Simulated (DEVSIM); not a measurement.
Structure: Al/ZrO2/p-Ge capacitor, at 300 K.

| layer (left to right) | material | thickness (nm) | Na (cm⁻³) |
|---|---|---|---|
| 1 | ZrO2 | 4.10 | - |
| 2 | Ge | 2000 | 8.7e16 |

Metal gate on the left, work function 4.1 eV. Fixed charge at the semiconductor interface -3.4e10 cm⁻² (in units of +e); interface traps 3e11 cm⁻² eV⁻¹, uniform in energy, neutral level at 0.5 of the gap above the valence band.

Constants are typed, rounded textbook-type inputs, not results; the design itself was drawn at random and stands for no fabricated device. Values at 300 K.

```csv
parameter,ZrO2,Ge
gap (eV),5.7,0.664
affinity (eV),2.6,4
permittivity,25,16
Nc (cm⁻³),-,1.04e19
Nv (cm⁻³),-,6e18
```

Model (solved in DEVSIM): 1D Poisson equation in equilibrium, Boltzmann statistics, complete ionisation; no quantum confinement or tunnelling. Metal contacts follow the ideal Schottky-Mott rule: no Fermi-level pinning, no interface dipoles.

### Question
Give the band bending (positive: bands bend down) and minority sheet density.

### Answer

```json
[
 {"Vg (V)": "-0.6", "ψs (V)": "-0.102", "minority carriers (cm⁻²)": "< 1e8"},
 {"Vg (V)": "-0.45", "ψs (V)": "0.005", "minority carriers (cm⁻²)": "< 1e8"},
 {"Vg (V)": "-0.3", "ψs (V)": "0.142", "minority carriers (cm⁻²)": "< 1e8"},
 {"Vg (V)": "-0.15", "ψs (V)": "0.284", "minority carriers (cm⁻²)": "1.2e8"},
 {"Vg (V)": "0", "ψs (V)": "0.428", "minority carriers (cm⁻²)": "2.3e10"},
 {"Vg (V)": "0.15", "ψs (V)": "0.543", "minority carriers (cm⁻²)": "1.1e12"}
]
```
